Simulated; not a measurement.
Base system: ZnSe in the zinc blende structure (space group F-43m, No. 216; a = 5.7330 Å). Axes: x, y, z lie along the cube axes.

Computed with PBE/PAW, scalar-relativistic without spin-orbit coupling.

Before the change:

```
Quantity                                    Result
-----------------------------  -------------------
Band gap                                   1.15 eV
Valence-band top at Γ          0.00, 0.00, 0.00 eV
Shortest interatomic distance              2.482 Å
```

Now apply this change: a free-standing slab of 3 layers (6 atoms, 2 a layer) is cut normal to [110], with 15 Å of vacuum and the in-plane cell held at bulk.

### Question
Predict the new band gap.

### Answer
The band gap rises by 0.76 eV (1.15 eV → 1.91 eV).

### Question
What does the calculation give for the valence-band top at Γ after the change?

### Answer
The valence-band top at Γ (three highest levels, from the VBM) becomes 0.00, -0.54, -0.61 eV (base: 0.00, 0.00, 0.00 eV).

### Question
Estimate the effect on the excess energy per area of both faces.

### Answer
The excess energy per area of both faces (slab less bulk energy over the cell's area: twice a surface energy) is 0.68 J/m².

### Question
How does this affect the shortest interatomic distance?

### Answer
The shortest interatomic distance shrinks by 0.0706 Å, from 2.482 Å to 2.412 Å.

### Question
How does this affect the gap character?

### Answer
The gap character is direct at Γ.

The excess energy carries the mismatch between the slab's and the bulk's meshes. Stability against distortions was not tested. Labels are those of the standard path for the cell's own space group.
